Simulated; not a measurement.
## Li: response to strain

Base system: Li in the bcc (W type) structure (space group Im-3m, No. 229; relaxed with 0.1 eV smearing).

```yaml
crystal:
  lattice:
    - [-1.71759, 1.71759, 1.71759]
    - [1.71759, -1.71759, 1.71759]
    - [1.71759, 1.71759, -1.71759]
  atoms:
    - { symbol: Li, position: [0.00000, 0.00000, 0.00000] }
```

Cartesian axes are those of the cell as printed.

Strains are applied to the cell and any free atomic positions relax; under biaxial strain the out-of-plane vector relaxes too.

The values are results of PBE/PAW, spin-orbit coupling left out, not measurements.

Notes on the quantities. energy relative to the base: free energy F.

| case | energy relative to the base | space group | volume per atom |
|---|---|---|---|
| base | 0 meV/atom | Im-3m (No. 229) | 20.27 Å³ |
| biaxial strain −1.28 %, plane normal [001], relaxed out of plane | +0.1 meV/atom | I4/mmm (No. 139) | ? |
| isotropic strain −0.91 % | ? | Im-3m (No. 229) | 19.72 Å³ |
| uniaxial strain ε_xx = +1.25 % | +0.1 meV/atom | I4/mmm (No. 139) | 20.52 Å³ |
| uniaxial strain ε_yy = +0.69 % | 0.0 meV/atom | I4/mmm (No. 139) | 20.41 Å³ |
| tensor shear ε_xy = +0.42 % | 0.0 meV/atom | Fmmm (No. 69) | 20.27 Å³ |

### Question
Some entries are withheld; estimate them.

### Answer

- biaxial strain −1.28 %, plane normal [001], relaxed out of plane, volume per atom: 20.24 Å³
- isotropic strain −0.91 %, energy relative to the base: +0.7 meV/atom

Stability against distortions was not tested.
